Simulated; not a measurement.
## Effect of uniaxial strain ε_zz = −1.50 % on HgTe

Take HgTe in the zinc blende structure (space group F-43m, No. 216; a = 6.5098 Å) as the base. Axes: x, y, z lie along the cube axes.

The change: the cell is compressed by 1.50 % along z with no lateral relaxation, atoms relaxed at fixed cell.

Method: PBEsol, without spin-orbit coupling. Γ-centred 9×9×9 mesh, Fermi–Dirac width 0.05 eV.

| quantity | base | changed | shift |
|---|---|---|---|
| space group | F-43m (No. 216) | I-4m2 (No. 119) | – |
| shortest interatomic distance | 2.819 Å | 2.805 Å | -0.014 Å |
| energy relative to the base (free energy F) | 0 meV/atom | +1.3 meV/atom | +1.3 meV/atom |
| pressure (mean of the normal stresses, compression positive) | 0.0 GPa | 0.7 GPa | +0.7 GPa |
| band gap | zero | zero | – |
| valley order (the lowest conduction-band minima on the path, energy above the VBM, named in the base's zone) | – | Γ 0.04 eV; L along [1-11] 0.65 eV | – |
| stress (xx, yy, zz, yz, xz, xy; compression positive) (rough) | – | (0.6, 0.6, 0.8, 0.0, 0.0, 0.0) GPa | – |

Final structure:

```
CELL_PARAMETERS angstrom
      0.00000     3.25489     3.20607
      3.25489     0.00000     3.20607
      3.25489     3.25489     0.00000
ATOMIC_POSITIONS crystal
  Hg 0.00000 0.00000 0.00000
  Te 0.25000 0.25000 0.25000
```

Without a gap, meshes like the base's 9×9×9 leave anisotropic stresses uncertain by several tenths of a GPa, and small strain energies with them. With Hg and Te present, leaving out spin-orbit coupling can change the band edges. Stability against distortions was not tested. The final runs are not spin-polarised. Gaps under 0.05 eV, about the width of the smearing, are given as zero. The base's zero gap is no failure of the functional: unstrained HgTe is a semimetal with inverted bands, whose band edges touch at Γ by symmetry.
